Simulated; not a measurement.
Total g(r) from a molecular-dynamics run [in the run: one k-point, which a denser mesh shifts by 0.0 GPa in pressure and 0.02 eV/Å in forces]. All values below come from PBE (plane waves, PAW).

```json
[
 {"r (Å)": "1.02", "g(r)": "0.00"},
 {"r (Å)": "1.14", "g(r)": "0.00"},
 {"r (Å)": "1.26", "g(r)": "0.00"},
 {"r (Å)": "1.38", "g(r)": "0.00"},
 {"r (Å)": "1.50", "g(r)": "0.00"},
 {"r (Å)": "1.62", "g(r)": "0.00"},
 {"r (Å)": "1.74", "g(r)": "0.00"},
 {"r (Å)": "1.86", "g(r)": "0.00"},
 {"r (Å)": "1.98", "g(r)": "0.00"},
 {"r (Å)": "2.10", "g(r)": "0.00"},
 {"r (Å)": "2.22", "g(r)": "1.21"},
 {"r (Å)": "2.34", "g(r)": "5.45"},
 {"r (Å)": "2.46", "g(r)": "2.08"},
 {"r (Å)": "2.58", "g(r)": "0.73"},
 {"r (Å)": "2.70", "g(r)": "3.98"},
 {"r (Å)": "2.82", "g(r)": "1.18"},
 {"r (Å)": "2.94", "g(r)": "0.03"},
 {"r (Å)": "3.06", "g(r)": "0.00"},
 {"r (Å)": "3.18", "g(r)": "0.00"},
 {"r (Å)": "3.30", "g(r)": "0.00"},
 {"r (Å)": "3.42", "g(r)": "0.07"},
 {"r (Å)": "3.54", "g(r)": "0.76"},
 {"r (Å)": "3.66", "g(r)": "0.81"},
 {"r (Å)": "3.78", "g(r)": "1.00"},
 {"r (Å)": "3.90", "g(r)": "1.44"},
 {"r (Å)": "4.02", "g(r)": "0.70"},
 {"r (Å)": "4.14", "g(r)": "1.51"},
 {"r (Å)": "4.26", "g(r)": "1.51"},
 {"r (Å)": "4.38", "g(r)": "2.64"}
]
```

Q: Which system gave this curve?
A. SiO2 (α-quartz start), crystal, 310 K, 2.1 GPa
B. CoSi (B20 type), crystal, 297 K, 6.9 GPa
C. Li (bcc), crystal, 438 K
D. BN (wurtzite; a metastable form), crystal, 316 K

A: B, CoSi (B20 type), crystal, 297 K, 6.9 GPa
